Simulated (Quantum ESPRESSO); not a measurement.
Quantum ESPRESSO run on RuO2 (Cmm2, 6 atoms in the cell): self-consistent single point.

Method of the run: PBEsol, GBRV 1.5 ultrasoft (PBESOL) pseudopotentials (plane waves; Quantum ESPRESSO).

```
CELL_PARAMETERS angstrom
      4.50347     0.00000     0.00000
      0.00000     4.50347     0.00000
      0.00000     0.00000     3.11933
ATOMIC_POSITIONS crystal
  Ru 0.00000 0.00000 0.01603
  Ru 0.50000 0.50000 0.50000
  O  0.30600 0.30600 0.00000
  O  0.80600 0.19400 0.50000
  O  0.19400 0.80600 0.50000
  O  0.69400 0.69400 0.00000
```

Reference input (self-consistent single point, DFT, PBEsol, plane waves, GBRV 1.5 ultrasoft (PBESOL) pseudopotentials): ecutwfc = 40 Ry; ecutrho = 320 Ry; occupations = smearing; smearing = gaussian; degauss = 0.0073499 Ry; potentials = {Ru: ru_pbesol_v1.2.uspp.F.UPF, O: o_pbesol_v1.2.uspp.F.UPF}; K_POINTS = automatic 4 4 5 0 0 0; conv_thr = 1e-10 Ry; mixing_beta = 0.5. This run's input differs from it in these lines:

```diff
@@ -13,5 +13,3 @@
    ecutrho = 320,
-   occupations = 'smearing',
-   smearing = 'gaussian',
-   degauss = 0.0073499,
+   occupations = 'tetrahedra_opt',
 /
@@ -36,3 +34,3 @@
 K_POINTS automatic
-4 4 5  0 0 0
+3 3 5  0 0 0
```

Output (repeated stretches shortened):

```
     Self-consistent Calculation

     iteration #  1     ecut=    40.00 Ry     beta= 0.50

     negative rho (up, down):  1.484E-01 0.000E+00

     total energy              =    -515.95654671 Ry
     estimated scf accuracy    <       3.18230053 Ry

     iteration #  2     ecut=    40.00 Ry     beta= 0.50

     negative rho (up, down):  1.481E-01 0.000E+00

     total energy              =    -516.21806713 Ry
     estimated scf accuracy    <       5.82233789 Ry

     iteration #  3     ecut=    40.00 Ry     beta= 0.50

     negative rho (up, down):  1.494E-01 0.000E+00

     total energy              =    -517.26456959 Ry
     estimated scf accuracy    <       0.16069647 Ry

   [... 95 blocks of this kind left out ...]

     iteration # 99     ecut=    40.00 Ry     beta= 0.50

     negative rho (up, down):  1.505E-01 0.000E+00

     total energy              =    -517.29342538 Ry
     estimated scf accuracy    <       0.00001292 Ry

     iteration #100     ecut=    40.00 Ry     beta= 0.50

     negative rho (up, down):  1.505E-01 0.000E+00

     total energy              =    -517.29342536 Ry
     estimated scf accuracy    <       0.00004175 Ry
     End of self-consistent calculation

     convergence NOT achieved after 100 iterations: stopping

   JOB DONE.
```

The run ended unconverged after 100 iterations. 

The starting cell has typed, rounded lattice constants, without a prior relaxation at this level. Its lattice was rescaled by up to half a per cent. One atom was moved a little off its site on purpose.

Cost on one core of a shared machine: roughly 80 s.
